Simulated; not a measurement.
Start of a relaxation of fcc Al (1 1 1) on corundum (0 0 1) (film strained to the substrate, faces as cut), prepared with a machine-learned potential:

```yaml
crystal:
  lattice:
    - [4.80875, 0.00000, 0.00070]
    - [-2.40438, 4.16450, -0.00136]
    - [0.80501, -1.39415, 24.46794]
  atoms:
    - { symbol: Al, position: [0.00041, 0.04292, 0.13116] }
    - { symbol: Al, position: [0.66675, 0.35284, 0.06277] }
    - { symbol: Al, position: [0.33291, 0.70524, 0.11967] }
    - { symbol: Al, position: [0.66666, 0.40184, 0.20657] }
    - { symbol: O, position: [0.67731, 0.01859, 0.08484] }
    - { symbol: O, position: [0.31389, 0.35002, 0.08460] }
    - { symbol: O, position: [0.64334, 0.72694, 0.17291] }
    - { symbol: O, position: [0.33018, 0.03052, 0.17289] }
    - { symbol: O, position: [0.02645, 0.41363, 0.17289] }
    - { symbol: O, position: [0.00883, 0.71362, 0.08460] }
    - { symbol: Al, position: [0.66666, 0.43882, 0.31643] }
    - { symbol: Al, position: [0.33338, 0.74207, 0.22712] }
    - { symbol: Al, position: [0.99999, 0.09851, 0.29575] }
    - { symbol: Al, position: [0.33330, 0.79533, 0.38509] }
    - { symbol: O, position: [0.36164, 0.42139, 0.26195] }
    - { symbol: O, position: [0.97261, 0.72550, 0.26195] }
    - { symbol: O, position: [0.30536, 0.11656, 0.35069] }
    - { symbol: O, position: [0.00049, 0.42290, 0.35069] }
    - { symbol: O, position: [0.69409, 0.81167, 0.35070] }
    - { symbol: O, position: [0.66576, 0.11460, 0.26194] }
    - { symbol: Al, position: [0.33336, 0.83260, 0.49237] }
    - { symbol: Al, position: [0.99994, 0.13566, 0.40540] }
    - { symbol: Al, position: [0.66661, 0.49522, 0.48090] }
    - { symbol: Al, position: [0.00000, 0.18459, 0.54676] }
    - { symbol: O, position: [0.02354, 0.81216, 0.43967] }
    - { symbol: O, position: [0.64130, 0.12397, 0.43970] }
    - { symbol: O, position: [0.98917, 0.52266, 0.52775] }
    - { symbol: O, position: [0.65573, 0.82279, 0.52765] }
    - { symbol: O, position: [0.35520, 0.18884, 0.52765] }
    - { symbol: O, position: [0.33505, 0.50623, 0.43969] }
    - { symbol: Al, position: [0.66403, 0.96377, 0.66037] }
    - { symbol: Al, position: [0.33594, 0.29972, 0.66016] }
    - { symbol: Al, position: [0.00016, 0.63225, 0.65956] }
    - { symbol: Al, position: [0.66743, 0.33642, 0.75795] }
    - { symbol: Al, position: [0.33200, 0.66798, 0.75803] }
    - { symbol: Al, position: [0.00064, 0.00200, 0.75769] }
    - { symbol: Al, position: [0.66671, 0.70413, 0.85600] }
    - { symbol: Al, position: [0.33574, 0.03550, 0.85617] }
    - { symbol: Al, position: [0.99747, 0.36609, 0.85629] }
    - { symbol: Al, position: [0.66662, 0.07114, 0.95950] }
    - { symbol: Al, position: [0.33271, 0.40423, 0.95208] }
    - { symbol: Al, position: [0.00064, 0.73806, 0.95208] }
```

Level of theory: PBE (plane waves to 420 eV, PAW). Spin–orbit coupling is left out; the runs are not spin-polarised. Its k-point mesh 6×6×1, Fermi–Dirac width 0.05 eV.

Held fixed: cell quantities a, b, gamma; free forces relaxed under 0.04 eV/Å.

**Question.** What does it relax into, and how much energy is released?

**Answer.** The energy falls by 1.016 eV, and the end has space group P1.

```yaml
crystal:
  lattice:
    - [4.80868, 0.00009, -0.02604]
    - [-2.40426, 4.16435, 0.04261]
    - [0.66899, -1.21440, 24.02136]
  atoms:
    - { symbol: Al, position: [0.99675, 0.06868, 0.12740] }
    - { symbol: Al, position: [0.66311, 0.38659, 0.06110] }
    - { symbol: Al, position: [0.32995, 0.73301, 0.11632] }
    - { symbol: Al, position: [0.66460, 0.42145, 0.20460] }
    - { symbol: O, position: [0.67193, 0.04396, 0.07890] }
    - { symbol: O, position: [0.30710, 0.38127, 0.07889] }
    - { symbol: O, position: [0.64119, 0.74815, 0.16950] }
    - { symbol: O, position: [0.32878, 0.05462, 0.16954] }
    - { symbol: O, position: [0.02233, 0.43510, 0.16959] }
    - { symbol: O, position: [0.00898, 0.74570, 0.07939] }
    - { symbol: Al, position: [0.66668, 0.44919, 0.31620] }
    - { symbol: Al, position: [0.33159, 0.75981, 0.22518] }
    - { symbol: Al, position: [0.99953, 0.11115, 0.29502] }
    - { symbol: Al, position: [0.33296, 0.79923, 0.38598] }
    - { symbol: O, position: [0.36071, 0.43685, 0.26096] }
    - { symbol: O, position: [0.97221, 0.74113, 0.26098] }
    - { symbol: O, position: [0.30623, 0.12491, 0.35207] }
    - { symbol: O, position: [0.00158, 0.43081, 0.35135] }
    - { symbol: O, position: [0.69424, 0.81813, 0.35220] }
    - { symbol: O, position: [0.66383, 0.12840, 0.26103] }
    - { symbol: Al, position: [0.34878, 0.83695, 0.49563] }
    - { symbol: Al, position: [0.00170, 0.13853, 0.40682] }
    - { symbol: Al, position: [0.66612, 0.49587, 0.48210] }
    - { symbol: Al, position: [0.01878, 0.16703, 0.55507] }
    - { symbol: O, position: [0.02882, 0.81006, 0.44329] }
    - { symbol: O, position: [0.65146, 0.13339, 0.44281] }
    - { symbol: O, position: [0.01862, 0.53603, 0.54320] }
    - { symbol: O, position: [0.67597, 0.82467, 0.52980] }
    - { symbol: O, position: [0.37365, 0.19017, 0.53091] }
    - { symbol: O, position: [0.33249, 0.50757, 0.44352] }
    - { symbol: Al, position: [0.66170, 0.95527, 0.65773] }
    - { symbol: Al, position: [0.33894, 0.29259, 0.65788] }
    - { symbol: Al, position: [0.99815, 0.62692, 0.62321] }
    - { symbol: Al, position: [0.66087, 0.30439, 0.76000] }
    - { symbol: Al, position: [0.32145, 0.63438, 0.75665] }
    - { symbol: Al, position: [0.99216, 0.96432, 0.75247] }
    - { symbol: Al, position: [0.66161, 0.66353, 0.86090] }
    - { symbol: Al, position: [0.32572, 0.99779, 0.86119] }
    - { symbol: Al, position: [0.99221, 0.32928, 0.85950] }
    - { symbol: Al, position: [0.65555, 0.01742, 0.96367] }
    - { symbol: Al, position: [0.31793, 0.35396, 0.96434] }
    - { symbol: Al, position: [0.99303, 0.69128, 0.96176] }
```
